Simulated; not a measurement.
## (Ba,Bi)(Ti,Al)O3: AlBaBiTiO$_{6}$

A 20-atom cell of (Ba,Bi)(Ti,Al)O3 started in the tetragonal polar perovskite structure, site fractions Ba 0.500, Bi 0.500, Ti 0.500, Al 0.500, short-range order -1.00 in the first shell of the mixed sites, the four in-plane neighbours (0 is random, a negative value favours unlike neighbours), while along the polar axis like cations stack in columns, space group Pm at the end.

Levels used, each named beside its values: PBE (plane waves to 420 eV, PAW); PBE with spin-orbit coupling (plane waves to 420 eV, PAW); HSE06 (plane waves to 420 eV, PAW). Geometries and values that name no level are of the first. Values not marked SOC have no spin–orbit coupling; the runs are not spin-polarised. Its k-point mesh 4×4×4, Fermi–Dirac width 0.01 eV. HSE06 ran on meshes of its own (3×3×3); its edges and gaps are taken over the mesh and over extra points off it, mostly where PBE has its edges.

The volume per atom comes out as 12.51 Å³, the Ba–O bonds is 2.825 Å on average, from 2.779 to 2.948 (24) and the O–Ti bonds is 2.004 Å on average, from 1.842 to 2.178 (12). The Al–O bonds is 1.983 Å on average, from 1.894 to 2.118 (12). The Ba–Ti bonds is 3.448 Å on average, from 3.280 to 3.583 (8) and the check of the structure type is not passed: over a tenth of the atoms count other neighbours than the ideal type within 1.2 times their shortest bond (scaled by covalent radii), so no mixing enthalpy is given. The PBE gap over the mesh and listed points off it comes out as 2.77 eV. The HSE06 gap (3×3×3 mesh) comes out as 4.28 eV and the PBE+SOC gap over the mesh and listed points off it is 2.64 eV.

```xyz
20
Lattice="3.9506 3.9508 3.9847 -3.9191 3.9469 -4.0108 -3.9465 3.9193 4.0106" Properties=species:S:1:pos:R:3 pbc="T T T"
Ti    -1.8678     5.9979     2.2358
Ti    -1.8541     6.0118    -1.7749
Al    -2.0164     1.9165    -1.8201
Al    -5.9492     5.8496    -1.8202
Ba    -3.9256     3.9404     0.1462
Ba    -3.9118     3.9542    -3.8645
Bi    -0.2565     3.6759     0.5213
Bi    -4.1892     7.6090     0.5213
O     -3.9411     5.9794     2.0412
O     -0.0083     2.0463     2.0413
O      0.0431     5.9237     2.0689
O      0.0294     5.9099     6.0796
O     -1.8864     3.9251     2.0412
O     -5.8192     7.8582     2.0412
O     -1.9566     7.8954     6.0794
O     -1.9429     7.9092     2.0687
O     -1.9691     5.8974     4.0724
O     -1.9553     5.9112     0.0617
O     -1.8375     2.0955     0.0902
O     -5.7703     6.0286     0.0901
```
